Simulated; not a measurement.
A calculation on NiAs-type CoSb returned lattice constant a 3.848 Å, lattice parameter c 5.154 Å, equilibrium volume per atom 16.53 Å³/atom, bulk modulus 145 GPa.

Problem. Which level of theory produced these numbers?
(A) PBE+SOC
(B) PBEsol+SOC
(C) r²SCAN
(D) PBEsol

Solution. C, r²SCAN

The others give: PBEsol 3.825 Å, 5.119 Å, 16.21 Å³/atom, 152 GPa; PBEsol+SOC 3.825 Å, 5.120 Å, 16.22 Å³/atom, 152 GPa; PBE+SOC 3.881 Å, 5.195 Å, 16.94 Å³/atom, 132 GPa.

Unless a cell is named, each level is at its own relaxed cell (PBE+SOC 16.94, PBEsol 16.21, PBEsol+SOC 16.22, r²SCAN 16.53 Å³/atom).

The crystal itself was run without spin with PBEsol, r²SCAN; a magnetic state was not tried in these runs.

The program's density-functional and Hartree–Fock values are scalar-relativistic unless marked +SOC, with PAW data made under PBE.
